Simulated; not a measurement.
Not all of these are the phases stable at ambient conditions.

The gap is the functional's own, uncorrected, and κ follows it; spin-orbit coupling is left out. Mid-gap values are interpolated between the computed energies.

A. PbSe (Fm-3m, rock salt, 2 atoms a cell, 28.9 Å³ an atom), along the normal of (001)
B. BN (P6_3/mmc, layered, stacked with N over N rather than the stable B over N, 4 atoms a cell, 9.6 Å³ an atom), along the normal of (111)
C. Ga2O3 (R-3c, corundum, metastable, 10 atoms a cell, 9.7 Å³ an atom), along the normal of (001)
D. GaSe (P6_3/mmc, 8 atoms a cell, 24.5 Å³ an atom), along the normal of (001)
E. WS2 (P-6m2, a single layer with vacuum between its images, 3 atoms a cell, 48.8 Å³ an atom with the vacuum), along the normal of (100)

**Question.** Rank these by mid-gap decay constant of the slowest evanescent state (highest first), as r2SCAN gives it.

**Answer.** B (0.34 1/Å), C (0.24 1/Å), E (0.20 1/Å), D (0.10 1/Å), A (0.07 1/Å)
